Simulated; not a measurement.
Starting structure for O on the 1x1 (111) surface of fcc Ag, one in a 2x1 cell, started at the site 'hollow Ag-Ag-Ag over Ag at depth 4.7 Å'.

```
CELL_PARAMETERS angstrom
      5.86677     0.00000     0.00000
     -1.46669     2.54038     0.00000
      0.00000     0.00000    26.50000
ATOMIC_POSITIONS crystal
  Ag 0.16667 0.66667 0.36572
  Ag 0.66667 0.66667 0.36572
  Ag 0.33333 0.33333 0.45551
  Ag 0.83333 0.33333 0.45551
  Ag 0.00000 0.00000 0.54449
  Ag 0.50000 0.00000 0.54449
  Ag 0.16667 0.66667 0.63428
  Ag 0.66667 0.66667 0.63428
  O  0.33333 0.33333 0.68560
```

Level of theory: PBE (plane waves to 420 eV, PAW).

Set-up: 9 atoms, 7.1 Å thick at the start under the adsorbate (thin: gaps and levels are the slab's own); mesh 6x12x1; 0.1 eV smearing; dipole correction on; 4 atoms held, the rest relaxed; symmetry of the start imposed; spin-polarised, no spin-orbit, no U, no dispersion correction. Held atoms (counted from 1): 1, 2, 3, 4.

**Question.** Which atoms move most when this structure relaxes, how far, and what energy is gained?

**Answer.** the energy falls by 0.12 eV. The run ends with a moment of 0.4 μB a cell. At the end it is bonded to 3 Ag. In PBE it is, or lies within 0.03 eV of, the lowest of the starts that converged. Moves over a fifth of the largest (Å, atoms counted from 1):

| atom | Δx | Δy | Δz |
|---|---|---|---|
| Ag7 | -0.12 | -0.07 | 0.10 |
| O9 | 0.05 | 0.03 | -0.16 |
| Ag8 | 0.05 | 0.03 | -0.05 |
| Ag5 | 0.01 | 0.00 | 0.04 |

Path of the relaxation:

```csv
step,E − E_final (eV),largest force component (eV/Å)
1,0.118,0.722
2,0.042,0.553
3,0.004,0.130
4,0.000,0.038
5,0.000,0.010
```
